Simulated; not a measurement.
LiCl: pressure series

Start from LiCl in the rock salt structure (space group Fm-3m, No. 225; a = 5.150 Å).

Cell and atoms are relaxed at each pressure.

Calculations: PBE (PAW; 420 eV plane waves; without spin-orbit coupling).

Notes on the quantities. enthalpy: H = E + PV relative to the base's energy.

| variant | electron mass | enthalpy | volume per atom | band gap |
|---|---|---|---|---|
| base | 0.47 mₑ (at Γ) | – | 17.08 Å³ | 6.26 eV |
| pressure −2 GPa | 0.46 mₑ (at Γ) | -0.22 eV/atom | 18.38 Å³ | 5.86 eV |
| pressure −1 GPa | 0.47 mₑ (at Γ) | -0.11 eV/atom | 17.66 Å³ | 6.07 eV |
| pressure 1.8 GPa | 0.47 mₑ (at Γ) | +0.19 eV/atom | 16.23 Å³ | 6.55 eV |
| pressure 4.2 GPa | 1.1 mₑ along k, 0.33 mₑ across (at L) | +0.42 eV/atom | 15.37 Å³ | 6.83 eV |
| pressure 9 GPa | 1.1 mₑ along k, 0.31 mₑ across (at L) | +0.86 eV/atom | 14.14 Å³ | 6.89 eV |
| pressure 18 GPa | 1.0 mₑ along k, 0.29 mₑ across (at L) | +1.61 eV/atom | 12.68 Å³ | 6.96 eV |
| pressure 30 GPa | 0.99 mₑ along k, 0.28 mₑ across (at L) | +2.51 eV/atom | 11.45 Å³ | 7.00 eV |
| pressure 45 GPa | 1.1 mₑ along k, 0.31 mₑ across (at X) | +3.54 eV/atom | 10.43 Å³ | 6.78 eV |
| pressure 60 GPa | 1.1 mₑ along k, 0.29 mₑ across (at X) | +4.48 eV/atom | 9.71 Å³ | 6.42 eV |

Load acts through the strain it causes; cell and atoms are relaxed under it. Masses are band curvatures over ±0.01 Å⁻¹ around the edge. Along k means along the line from Γ to the band edge. Stability against distortions was not tested. Competing high-pressure phases were not computed.
